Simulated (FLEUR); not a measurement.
## How far to go with the k-point mesh: Ca (Fm-3m, 1 atom in the cell)

```
CELL_PARAMETERS angstrom
      0.00000     2.79837     2.79837
      2.79837     0.00000     2.79837
      2.79837     2.79837     0.00000
ATOMIC_POSITIONS crystal
  Ca 0.00000 0.00000 0.00000
```

Method of the run: PBEsol, all-electron FLAPW (FLEUR), scalar-relativistic valence in FLEUR.

Base settings: Kmax = 3.8 1/bohr; GmaxXC = 15.2 1/bohr; xcFunctional = PBEs; jspins = 1; l_soc = F; mode = hist; fermiSmearingEnergy = 0.00367493 Htr; mesh (inpgen div1-3) = 5 5 5; inpgen gamma flag = false; Gmax = 15.2 1/bohr.

Moved along: kpt_gamma.

The second cell is the first with its lattice scaled by 0.98.

Only quantities that move along the ladder and can be compared are tabulated.

The starting cell has typed, rounded lattice constants, without a prior relaxation at this level. Its lattice was rescaled by up to half a per cent. Values depend on the basis (sphere radii, cutoffs, local orbitals), which need not be converged.

| kpt_div | free energy less the last step's (meV/atom) | energy of the compressed cell less the first (meV/atom) |
|---|---|---|
| 2 2 2 | 351.25 | -49.62 |
| 3 3 3 | 55.74 | -9.64 |
| 4 4 4 | -58.43 | -9.83 |
| 5 5 5 | 5.10 | -12.51 |
| 6 6 6 | 13.03 | -12.28 |
| 7 7 7 | -4.14 | -12.09 |
| 9 9 9 | 1.34 | -12.22 |
| 10 10 10 | -0.73 | -12.27 |
| 11 11 11 | -0.21 | -12.16 |
| 13 13 13 | -0.03 | -12.22 |
| 16 16 16 | 0.01 | -12.21 |
| 18 18 18 | 0.01 | -12.20 |
| 22 22 22 | 0.00 | -12.20 |
| 27 27 27 | 0.00 | -12.20 |
| 33 33 33 | 0.00 | -12.20 |

Coarsest kpt_div that holds the energy of the compressed cell less the first within 2 meV/atom of the last step, with all finer ones: 5 5 5; the step before is off by 2.4 meV/atom.

Coarsest kpt_div that holds the free energy within 2 meV/atom of the last step, with all finer ones: 9 9 9; the step before is off by 4.1 meV/atom.

The energy difference between the two cells stays within 1 meV/atom of the last step's from 5 5 5 on, the total only from 10 10 10 on: much of the error is common to both cells and cancels.

Two neighbours can agree and both be off: 3 3 3 and 4 4 4 differ by 0.19 meV/atom in the energy of the compressed cell less the first, yet both lie more than 2 meV/atom from the last step.
